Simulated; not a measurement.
The structure below was relaxed with the program, PBEsol-D3(BJ), PAW, cutoff 420 eV, without spin-orbit coupling, earlier PAW set.

Space group P-3m1 (No. 164); a = b = 2.763 Å, c = 6.262 Å, α = β = 90.00°, γ = 120.00°

```json
[
 {"atom": "Ti", "site": "1a", "symmetry": "-3m.", "x": "0.0000", "y": "0.0000", "z": "0.0000"},
 {"atom": "Ru", "site": "2d", "symmetry": "3m.", "x": "0.3333", "y": "0.6667", "z": "0.3248"}
]
```

### Question
Write out a cell with all atoms.

### Answer
```
TiRu2
1.0
    2.76315     0.00000     0.00000
   -1.38158     2.39296     0.00000
    0.00000     0.00000     6.26176
Ti Ru
1 2
Cartesian
  0.00000   0.00000   0.00000
  0.00000   1.59531   2.03404
  1.38158   0.79765   4.22772
```
This is the conventional cell.

Stability against distortions was not tested. All final runs are without spin polarisation. The cell was made from TiS2 by this change: S → Ru; the result is a hypothetical phase, not in the database extracts checked. TiRu2 changed shape or symmetry markedly on relaxing and may have left the parent's structure type. The program warned that a D3 coordination switch lies within reach, so dispersion energies are less smooth here.
